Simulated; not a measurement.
**Relaxation of the atoms of Sc (P1, 4 atoms in the cell) at several settings**

```
CELL_PARAMETERS angstrom
      3.29985     0.00000     0.00000
     -1.64993     2.85775     0.00000
      0.00000     0.00000    10.61729
ATOMIC_POSITIONS crystal
  Sc 0.98893 0.98007 0.00224
  Sc 0.01735 0.00954 0.50083
  Sc 0.35750 0.70840 0.24423
  Sc 0.63623 0.30200 0.75270
```

Base: PBEsol, PAW files made with PBE. Its settings: kpoints.mp_grid.grid = 8 8 2; hamiltonian.xc = pbesol; hamiltonian.pseudopotentials = {kind: paw} (the program's default PAW files); scf.occupations.method = cold; scf.occupations.width = 0.136 eV. Starting volume 25.03 Å³ per atom.

Each line gives the change from the base single point and the result:

- relax: default → atoms: pressure -3.08 GPa; largest force (vector length) 0.001 eV/Å; relaxation steps 4; free energy against the base single point -7.5 meV/atom.
- atoms moved at random; scf.convergence.dr2_threshold: default (1e-07 eV) → 0.001 eV; relax: default → atoms; relax.f_tol: default → 0.03 eV/Å: pressure -3.08 GPa; largest force (vector length) 0.014 eV/Å; relaxation steps 3; free energy against the base single point -7.5 meV/atom.
- atoms moved at random; relax: default → atoms; relax.f_tol: default → 0.03 eV/Å: pressure -3.08 GPa; largest force (vector length) 0.002 eV/Å; relaxation steps 3; free energy against the base single point -7.5 meV/atom.

The starting cell was generated: these elements placed on a structure prototype, without a prior relaxation; it need not be a known phase or ordering of this composition. Its atoms were displaced at random from the sites of space group no. 194. The program's pressure includes its estimate of the finite-basis (Pulay) stress.

Keys are those of the program.
